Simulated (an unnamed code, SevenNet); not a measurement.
For ZrGe2 (Cmcm, No. 63, 6 atoms in the cell; start mp-2430), the machine-learned potential SevenNet-l3i5 (trained on PBE and PBE+U data) gives:

```
Quantity                              Value
---------------------------  --------------
equilibrium volume per atom   18.56 Å³/atom
formation enthalpy           -0.601 eV/atom
```

What does PBE-D4 in the unnamed code (PAW) give for the same quantities?


- equilibrium volume per atom: 18.00 Å³/atom (shrinks by 3.0 %)
- formation enthalpy: -0.673 eV/atom (moves by -0.072 eV/atom)

Changes are worked out from the printed values.

Unless a cell is named, each level is at its own relaxed cell (SevenNet-l3i5 18.56, PBE-D4 18.00 Å³/atom).

Caveats: the relaxation could not lower the start's symmetry, so the cell can be a saddle point above a distorted one (SevenNet-l3i5, PBE-D4). The unnamed code's density-functional and Hartree–Fock values are scalar-relativistic unless marked +SOC, with PAW data made under PBE.

A start named mp-… is a Materials Project structure, which need not be a measured phase.

The unnamed code is a program for electronic structure.
